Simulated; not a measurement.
Seebeck coefficient (μV/K, mean over directions) of p-type CdTe (F-43m) against carrier density, PBEsol with spin-orbit coupling, rigid bands. Computed gap 0.38 eV; densities at which minority carriers matter at this gap, or further valleys turn the trend, are left out. Conductivity mass 0.54 mₑ (harmonic mean over directions), N_v = 1.7e19 cm⁻³ at 300 K.

```
hole density  300 K  500 K
------------  -----  -----
3e18 cm⁻³       366      ?
1e19 cm⁻³       265    333
3e19 cm⁻³       180    243
1e20 cm⁻³       102    154
3e20 cm⁻³        56     91
1e21 cm⁻³        30      ?
```

Problem. What belongs in the gaps?

Solution. 
- 3e18 cm⁻³, 500 K: 435
- 1e21 cm⁻³, 500 K: 51

Rigid bands with a gap fixed in temperature, one relaxation time for all states, no polarons or phonon drag, and whether or not such doping can be reached.
